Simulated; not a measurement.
**How the smallest direct gap on the k points sampled of rock-salt CsH moves with the method**

No measured value is used here.

| level (code) | value (eV) | cell (Å³/atom) |
|---|---|---|
| LDA | 1.75 | 28.33 |
| PBEsol | 2.06 | 30.56 |
| r²SCAN | 2.68 | 32.50 |
| r²SCAN+rVV10 | (withheld) | 31.03 |

Question: Fill in the missing entries.

Answer: 
- r²SCAN+rVV10, value (eV): 2.54

Computed values are for a static lattice. Levels without +SOC have no spin–orbit coupling; where heavier elements are present it shifts gaps, mostly down, and can invert bands.  Each level is taken at its own relaxed cell. Cutoffs differ between the levels. The program's density-functional and Hartree–Fock values are scalar-relativistic unless marked +SOC, with PAW data made under PBE.
